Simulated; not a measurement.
Point defect Cl on the Ru site in hcp Ru

Level of theory: PBE, PAW (plane waves to 420 eV). Set-up: 48-site cell; 4×4×4 shifted k-points; start: the Ru site; energies good to tenths of an eV; the relaxation kept only the mm2 symmetry that the site has in this orthorhombic cell, lower than that of the ideal hcp site, so the Cl atom could move off centre; flagged in the runs: a host that isn't quite at rest in this cell.

Neighbours after relaxation, in Å: of the Cl atom: Ru 2.39, Ru 2.39, Ru 2.44, Ru 2.44.

Formation energies E_f are those of the neutral cell. Chemical conditions: host crystal and elements as references (Δμ(Ru) = 0.00 eV, Δμ(Cl) = 0.00 eV; Cl taken from its element, since no compound that bounds it was computed at this level; only phases computed here count, gases as isolated molecules at 0 K). Reference phases: Cl: Cl2 molecule in a box, Ru: hcp Ru.

```csv
charge,moment (μB),largest move off a lattice site (Å),"E_f, host crystal and elements as references (eV)"
0,not spin-polarised,0.50,3.80
```

Flagged in the runs: a host that isn't quite at rest in this cell.

All states together cost about 60 core-minutes (a rough figure).
